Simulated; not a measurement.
Surface: Si(111) 1x1 surface, 6 top atoms, 3 bilayers, bottom bilayer H-capped and fixed, every top atom capped by H; cell 11.5 x 6.6 Å; about 7 Å thick over its heavy atoms, 18 atoms held. Calculation: PBE-D3(BJ) (plane waves to 420 eV, PAW). Sampling: 1x2x1 k points. The slab states were run without spin polarisation. A thicker slab, a larger cell or a denser mesh can move such energies by a tenth of an eV or more. No zero-point or entropy terms are included. Relaxed states are local minima reached from one prepared geometry each.

End state of this step: HCl adds across Si-Si bond number 3 of a surface Si: Cl to it, H to its neighbour. Atoms near the product:

```
atom    x (Å)   y (Å)   z (Å)
------  -----  ------  ------
H(15)   1.854   3.349  11.022
Si(17)  6.605   2.840  12.600
Si(18)  5.756   0.969   8.766
H(30)   3.767   6.667  11.035
H(31)   7.210   2.578  11.281
Si(32)  7.732   0.010   9.531
Si(33)  9.659   3.339   9.517
Si(34)  9.607   1.142   8.747
Si(35)  7.816   4.485   8.734
H(46)   7.745  -0.026  11.033
H(47)   9.681   3.363  11.019
Cl(p0)  4.944   4.013  12.364
H(p1)   5.751   2.331   9.362
Cl(q0)  6.069   1.065  13.460
H(q1)   4.885   3.805   9.277
Cl(r0)  7.959   3.818  13.778
H(r1)   6.638   3.821   9.329
```

Q: What energy does it take to move SiHCl3 into the gas, one a cell, with the surface relaxed behind it, and what are its closest contacts before it leaves?

A: 0.46 eV. Its closest contact to the surface is H(31) to H(r1) at 2.38 Å; no covalent or hydrogen bond holds it, so it is physisorbed.
